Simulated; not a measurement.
## How the relaxed in-plane lattice constant a of MoS2 (P-6m2, No. 187, 9 atoms in the cell; start mp-1025874; a measured phase of this formula has another space group) moves with the method

No measured value is used here. The cell holds three MoS2 layers. With LDA, PBEsol and r²SCAN it stayed a three-layer slab with a wide empty gap along c (c = 27.6, 28.0 and 28.4 Å), which isn't the bulk equilibrium. With r²SCAN+rVV10 the gap closed (c = 19.2 Å), so that row is for a stacked solid and the others are for separated slabs.

```json
[
 {"level (code)": "LDA", "value (Å)": "3.121"},
 {"level (code)": "PBEsol", "value (Å)": "3.141"},
 {"level (code)": "r²SCAN", "value (Å)": "[?]"},
 {"level (code)": "r²SCAN+rVV10", "value (Å)": "3.172"}
]
```

### Question
Fill in the missing entries.

### Answer

- r²SCAN, value (Å): 3.184

The crystal itself was run without spin with LDA, PBEsol, r²SCAN, r²SCAN+rVV10; a magnetic state was not tried in these runs. Cutoffs differ between the levels. The program's density-functional and Hartree–Fock values are scalar-relativistic unless marked +SOC, with PAW data made under PBE.

A start named mp-… is a Materials Project structure, which need not be a measured phase.
